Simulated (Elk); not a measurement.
Elk 10.2.4, DFT, PBE, all-electron FP-LAPW, Elk's shipped species files: rutile TiO2 (Ti2O4), 6 atoms. Basis and mesh were picked for this test and aren't claimed converged.

```
Item                                                     Value
-----------------------------  -------------------------------
cell                           4.59, 4.59, 2.96 Å; 90, 90, 90°
task                                              ground state
xctype                                                      20
swidth                                           0.001 Hartree
k mesh (ngridk)                                         7×7×11
maxscl                                                     100
mixtype                                            3 (default)
mixsdb                                             5 (default)
broydpm                                  [0.4, 0.15] (default)
rgkmax                                             7 (default)
empty states an atom (nempty)                      4 (default)
epspot (Hartree)                               1e-06 (default)
epsengy (Hartree)                             0.0001 (default)
k-points after symmetry                                     60
largest matrix size                                        529
valence states                                              48
```

It runs on a single node (Intel Xeon 6 (Granite Rapids), 96 cores on 1 socket, 2 hardware threads a core, 3 L3 cache groups, 3 NUMA nodes).

Wall times, medians of two to five repeats, each run alone on the node (launch to exit). Processes are pinned to neighbouring cores unless said otherwise. The times hold for this build (conda-forge: no MPI, OpenMP (GNU), OpenBLAS with its own threads, FFTW). Scratch files lie in a memory file system.

Started as
```bash
OMP_NUM_THREADS=32 OPENBLAS_NUM_THREADS=1 elk
```
(32 threads, 1 BLAS thread) it takes 8.0 s and 18 self-consistent loops.

### Question
How long does it take after this change: 32 threads, 1 BLAS thread, spread over cache groups?

### Answer
About 10.0 s (2 runs within 1 %): 1.2× as long. The total energy stays the same to 0.001 eV per cell.
